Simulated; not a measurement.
Point defects in TaC

The reference is a 16-atom supercell of TaC in the rock salt structure (space group Fm-3m, No. 225; a = 4.476 Å) at its relaxed geometry.

One neutral defect a cell, atoms relaxed at fixed cell.

Computed with PBE (PAW, no spin-orbit coupling).

| case | pressure | largest displacement of a host atom from its site in the perfect cell |
|---|---|---|
| perfect supercell | 0.0 GPa | – |
| Lu on a Ta site (arrangement B) | 7.2 GPa | 0.05 Å |
| Se on a C site, symmetric start | 26.4 GPa | 0.20 Å |
| Lu on a Ta site (arrangement A) | 7.2 GPa | 0.05 Å |

The cell is small, so the values are those of an ordered compound at a high defect concentration; dilute-limit values will differ. Defects with a symmetric start kept the site's symmetry and may sit on a saddle; the others started slightly shaken. All final runs are without spin polarisation. An odd electron count without spin: TaC.
